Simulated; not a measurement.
The parent structure is BaBrF in the PbFCl type structure (space group P4/nmm, No. 129; a = 4.409 Å, c = 7.289 Å; a model cell).

Calculations: PBEsol-D3(BJ) (PAW; 420 eV plane waves; no spin-orbit coupling).

Before the change:

The density is 5.54 g/cm³ and the band gap is 4.59 eV. The gap character is direct at Γ.

Perturbation: one Ba, one Br and one F of the parent's six atoms are kept and repeated half of c higher, shifted by [1/2, 1/2] in units of the in-plane vectors (start Imm2), and the cell is relaxed. This is a hypothetical structure and no restacking of whole layers: it splits the square F net and cuts half of the Ba–F bonds.

Starting cell:

```yaml
crystal:
  lattice:
    - [-4.40945, 0.00000, 0.00000]
    - [0.00000, 0.00000, -4.40945]
    - [2.20472, -3.64462, 2.20472]
  atoms:
    - { symbol: Ba, position: [0.69385, 0.19385, 0.38770] }
    - { symbol: Br, position: [0.14721, 0.64721, 0.29443] }
    - { symbol: F, position: [0.00000, 0.00000, 0.00000] }
```

### Question
What does the calculation give for the density, energy relative to the base, band gap and gap character after the change?

### Answer
The density falls by 0.38 g/cm³, from 5.54 g/cm³ to 5.16 g/cm³; the energy grows by 0.319 eV/atom; the band gap falls by 0.536 eV (4.59 eV → 4.06 eV); the gap character (in this cell's own zone, which can be folded) goes from direct at Γ to indirect, X → T.

Stability against distortions was not tested. k-point labels follow each cell's own Brillouin zone.
